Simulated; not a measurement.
Variants of one calculation on TiGe₂ (Fddd, 6 atoms in the cell)

```cif
data_Ge4Ti2
_chemical_formula_sum 'Ti2 Ge4'
_space_group_name_H-M_alt 'P 1'
_space_group_IT_number 1
_cell_length_a 6.17307
_cell_length_b 5.09587
_cell_length_c 4.97890
_cell_angle_alpha 75.564
_cell_angle_beta 53.076
_cell_angle_gamma 51.360
loop_
_space_group_symop_operation_xyz
  'x, y, z'
loop_
_atom_site_label
_atom_site_type_symbol
_atom_site_fract_x
_atom_site_fract_y
_atom_site_fract_z
_atom_site_occupancy
Ti1 Ti 0.00000 0.00000 0.00000 1
Ti2 Ti 0.25000 0.25000 0.25000 1
Ge1 Ge 0.66700 0.66700 0.33300 1
Ge2 Ge 0.33300 0.33300 0.66700 1
Ge3 Ge 0.58300 0.58300 0.91700 1
Ge4 Ge 0.91700 0.91700 0.58300 1
```

Base run A: PBEsol, default PAW files made with PBE, self-consistent single point.

Its settings: basis.ecutwfc = 420 eV; kpoints.mp_grid.grid = 6 6 6; hamiltonian.xc = pbesol; hamiltonian.pseudopotentials = {kind: paw} (the program's default PAW files); scf.occupations.method = gaussian; scf.occupations.width = 0.05 eV.

The starting cell comes from a database of published, mostly measured structures (it also holds non-ambient and calculated ones), without a prior relaxation at this level. Spin polarisation is off. The program's pressure includes its estimate of the finite-basis (Pulay) stress.

ΔF is the free energy per atom less that of run A. A dash stands where there is no value to compare (another energy zero or no entropy term, no result, no spin, no clean gap, or a mesh too coarse for one). Total energies depend on the potentials, the functional and any Hubbard or dispersion term, so they are compared only between runs that share all of them.

Runs:
- B: scf.occupations.width: 0.05 eV → 0.01 eV
- C: kpoints.mp_grid.grid: 6 6 6 → 5 5 5; scf.occupations.width: 0.05 eV → 0.1 eV
- D: scf.occupations.method: gaussian → cold; scf.occupations.width: 0.05 eV → 0.2 eV
- E: hamiltonian.dispersion: default → d3bj [PBEsol-D3BJ]
- F: scf.mixing.algorithm: default (the program chose MSR1) → anderson; scf.mixing.beta: default → 0.1
- G: scf.mixing.algorithm: default (the program chose MSR1) → msr1; scf.mixing.ndim: default → 3

```
run  ΔF (meV/atom)  pressure (GPa)  largest force (eV/Å)  k-points
---  -------------  --------------  --------------------  --------
A             0.00           -2.16                 0.136        46
B             0.06           -2.17                 0.136        46
C             13.4           -2.02                 0.103        27
D             0.93           -2.19                 0.128        46
E                –           -6.94                 0.138        46
F             0.00           -2.16                 0.137        46
G             0.00           -2.16                 0.136        46
```

Run C against A: The free energy goes up by 13.4 meV/atom, the pressure goes from -2.16 to -2.02 GPa and the largest force goes from 0.136 to 0.103 eV/Å.

Run D against A: The free energy hardly moves (within 1 meV/atom), the pressure stays near -2.19 GPa while the xx stress (positive for compression) goes from -1.81 to -2.21 GPa and the largest force goes from 0.136 to 0.128 eV/Å.

Keys are those of the program.
